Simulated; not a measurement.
# In interstitial (zinc-blende InP host)

These are PBE, PAW (plane waves to 420 eV) values and carry that method's errors. The supercell holds 64 host sites (2×2×2 repeats of a cell of 8 atoms), with a 2×2×2 shifted k-point sampling for the final energies. Site at the start: void with 4In nearest. Energies of charged states are corrected for periodic images (point charge plus alignment at distant sites). Dielectric constants: PBE linear response of the host. Host gap at this level: 0.44 eV. Finite-size and sampling errors can reach tenths of an eV here. PBE underestimates the host's gap, which shifts levels and can delocalise carriers. Spin–orbit coupling is left out, which matters for these heavy elements. Each state is the lowest found from its start.

Formation energies E_f are given with the Fermi level at the valence-band maximum. Chemical conditions: In-rich (Δμ(In) = 0.00 eV; only phases computed here count, gases as isolated molecules at 0 K); P-rich (Δμ(In) = -0.49 eV; only phases computed here count, gases as isolated molecules at 0 K). Reference phases: In: tetragonal indium.

The name describes the start; the neighbours show where the atoms ended.

Charges with a result: +3, +2, +1, 0. Others weren't obtained, and one of them could lie lower, also by skipping a charge.

```
charge         moment (μB)  largest move off a lattice site (Å)                               neighbours of the last In atom of the defect at the end (Å)  image correction with alignment (eV)  E_f, In-rich (eV)  E_f, P-rich (eV)
------  ------------------  -----------------------------------  ----------------------------------------------------------------------------------------  ------------------------------------  -----------------  ----------------
+3†     not spin-polarised                                 0.35  P 2.91, P 2.92, In 2.92, P 2.92, In 2.92, In 2.92, In 2.92, P 2.92 (the shell may go on)                                  1.52                  –                 –
+2†                    1.0                                 0.33  In 2.90, In 2.90, In 2.90, In 2.91, P 2.94, P 2.95, P 2.96, P 2.96 (the shell may go on)                                  0.82                  –                 –
+1      not spin-polarised                                 0.30                                                        In 2.88, In 2.88, In 2.88, In 2.88                                  0.31               2.25              2.73
0†                quenched                                 0.30  In 2.88, In 2.88, In 2.88, In 2.88, P 3.00, P 3.00, P 3.00, P 3.00 (the shell may go on)                                  0.00                  –                 –
```

† Not settled in this cell, so no level or formation energy is given: charge +3: a level filled in part, carriers not clearly localised, level within 0.1 eV of a band edge or past it; charge +2: a level filled in part, carriers not clearly localised, level within 0.1 eV of a band edge or past it; charge 0: a level filled in part, carriers not clearly localised, level within 0.1 eV of a band edge or past it.

Starting moments that weren't kept: charge 0 began with 1 μB and ended with 0.0.

Not the lowest form: the same atoms on another site or from another start ended lower, by 0.89 eV at charge +3; by 0.45 eV at charge +2; by 0.15 eV at charge +1; by 0.11 eV at charge 0.

Flagged in the runs: a strain field that reaches the edge of the cell.
